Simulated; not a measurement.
Results of PBEsol (plane waves, PAW) for SiS2 (Ibam, No. 72).

Numerical settings: plane-wave cutoff 500 eV, 10×10×10 k mesh, Fermi–Dirac smearing 0.05 eV, scalar-relativistic PAW data made under PBE.

Cell (relaxed at this level):

```cif
data_S4Si2
_chemical_formula_sum 'Si2 S4'
_space_group_name_H-M_alt 'P 1'
_space_group_IT_number 1
_cell_length_a 6.23048
_cell_length_b 6.23048
_cell_length_c 6.23048
_cell_angle_alpha 127.157
_cell_angle_beta 122.192
_cell_angle_gamma 82.140
loop_
_space_group_symop_operation_xyz
  'x, y, z'
loop_
_atom_site_label
_atom_site_type_symbol
_atom_site_fract_x
_atom_site_fract_y
_atom_site_fract_z
_atom_site_occupancy
Si1 Si 0.00000 0.75000 0.75000 1
Si2 Si 0.00000 0.25000 0.25000 1
S1 S 0.68500 0.87945 0.80555 1
S2 S 0.07390 0.37945 0.69445 1
S3 S 0.92610 0.62055 0.30555 1
S4 S 0.31500 0.12055 0.19445 1
```

Predict the band gap.


band gap: 2.80 eV (on the SCF k mesh)

Note: the volume lies 6 % above that of the published cell.

Cost on a shared machine: roughly 11 core-minutes.
